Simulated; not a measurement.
Take BaS in the rock salt structure (space group Fm-3m, No. 225) as the base.

```
BaS
1.0
    0.00000     3.21440     3.21440
    3.21440     0.00000     3.21440
    3.21440     3.21440     0.00000
Ba S
1 1
Direct
  0.00000   0.00000   0.00000
  0.50000   0.50000   0.50000
```

Cartesian axes are those of the cell as printed.

Computed with PBE (plane waves to 420 eV, PAW, scalar-relativistic without spin-orbit coupling).

One thing is altered: a pure shear with ε_xy = ε_yx = 0.0200; the atoms relax in the strained cell.

Question: Predict the stress tensor and what it implies for the stiffness.

Answer: Stress of the strained cell less that of the base (GPa, compression positive):
```
   0.00   -0.75    0.00
  -0.75    0.00    0.00
   0.00    0.00   -0.03
```

Then −Δσ/γ with γ = 2ε = 0.0400 gives secant stiffness values (nonlinear terms included at this strain): C66 ≈ 19 GPa.

Whether these cells are dynamically stable was not tested.

The program is an electronic-structure code.
